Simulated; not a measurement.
Defect: O vacancy in spinel MgAl2O4, charge state +2. The step: a nearby O atom hops onto the vacant site; the atom moves 2.30 Å along (0.20, -0.20, 0.00) of the unit cell; the moving atom starts with neighbours 2 Al at 1.89, Al at 1.99; Mg at 2.03 Å and ends with 2 Al at 1.89, Al at 1.99; Mg at 2.03 Å. A PBE band (plane-wave PAW, the Γ point alone, 56 host sites, 51 SCF runs with any check of the saddle's order, static, no finite-size correction) gives a forward barrier of 1.61 eV. The program found a first-order saddle point. The charge state is imposed; whether it is stable for some Fermi level was not computed. Forms of the defect that were not tried may lie lower.

Single points at the band's start and saddle point can refine it. Rough cost of one point, in units of the band's mean SCF on the same machine:

```tsv
Level	Cost of one point
PBE, a 2×2×2 k-point mesh shifted by half a step	about 6
r2SCAN at 500 eV, the Γ point alone	about 4
```

Which of these move the barrier by more than 0.1 eV, and how far does each move it?

Not one does. PBE, a 2×2×2 k-point mesh shifted by half a step: +0.03 eV; r2SCAN at 500 eV, the Γ point alone: -0.01 eV. Each functional is compared with PBE at the same k-points.

The program is a quantum-chemistry and plane-wave code.
